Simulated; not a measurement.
# TlBr: response to strain

The reference is TlBr in the CsCl type structure (space group Pm-3m, No. 221; a = 3.9145 Å). Axes: x, y, z lie along the cube axes.

Strains are applied to the cell and any free atomic positions relax; under biaxial strain the out-of-plane vector relaxes too.

Computed with PBEsol, PAW, 420 eV (scalar-relativistic without spin-orbit coupling).

Notes on the quantities. energy relative to the base: free energy F.

| biaxial strain, plane normal [001], relaxed out of plane (%) | energy relative to the base (meV/atom) |
|---|---|
| -3 | 7.9 |
| -2.5 | 5.4 |
| -2 | 3.5 |
| -1.5 | 1.9 |
| -1 | ? |
| -0.5 | 0.2 |
| 0 | 0.0 |

Fit ΔE = Aε² + Bε³ (ε in %) to the rows shown and predict the withheld row.

Least squares on the printed values gives A = 0.834 and B = -0.014 meV/atom (largest residual 0.0 meV/atom); this predicts 0.8 meV/atom, and the run gives 0.9 meV/atom, in agreement.

Stability against distortions was not tested.
